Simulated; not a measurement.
NaMgF3 with two functionals, pressure 7 GPa

Base system: NaMgF₃ in the cubic perovskite structure (space group Pm-3m, No. 221; a = 3.955 Å; a cell from a computed database, its experimental status unchecked).

(Cell as relaxed with PBE.)

Levels (PAW): PBE (420 eV, no SOC); r2SCAN (500 eV, scalar-relativistic without spin-orbit coupling).

Each level relaxes its own structure.

```csv
base,PBE,r2SCAN
volume per atom,12.37 Å³,11.75 Å³
lattice parameter a,3.955 Å,3.887 Å
band gap,5.92 eV,7.07 eV
```

It is then changed as follows: cell and atoms relaxed at a pressure of 7 GPa.

| quantity | PBE | r2SCAN |
|---|---|---|
| band gap | 6.33 eV | ? |
| lattice parameter a | 3.846 Å | ? |
| smallest direct gap | 6.79 eV | ? |

Question: What does r2SCAN give?

Answer: 
- band gap, r2SCAN: 7.45 eV
- lattice parameter a, r2SCAN: 3.791 Å
- smallest direct gap, r2SCAN: 7.93 eV

PBE's band gap lies 1.126 eV below r2SCAN's; PBE's lattice parameter a lies 0.055 Å above r2SCAN's (1.4 %); PBE's smallest direct gap lies 1.14 eV below r2SCAN's. Neither level is exact; r2SCAN is the comparison here, not a measurement.

Load acts through the strain it causes; cell and atoms are relaxed under it. No phonon test of stability was made. Competing high-pressure phases were not computed. Many cubic perovskites are stable only at high temperature; tilts and polar distortions were not tested.
